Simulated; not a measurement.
**BN (R3m, No. 160, 2 atoms in the cell; start mp-13150; the layered rhombohedral polymorph, with flat sheets, not the hexagonal or cubic one): band gap by level of theory**

No measured value is used here.

```
level (code)                                      value (eV)
-------------------------------------------  ---------------
dielectric-dependent PBEsol hybrid  6.27 (indirect)
HSE06                               5.59 (indirect)
PBE0                                6.33 (indirect)
r²SCAN0                             6.66 (indirect)
```

Computed values are for a static lattice.  Values are at the PBEsol cell, with the sheets 3.50 Å apart; PBEsol lacks long-range dispersion, so this spacing is less reliable than the bonds within a sheet. Cutoffs differ between the levels. The program's density-functional and Hartree–Fock values are scalar-relativistic unless marked +SOC, with PAW data made under PBE.

A start named mp-… is a Materials Project structure, which need not be a measured phase.

The program is a first-principles code.
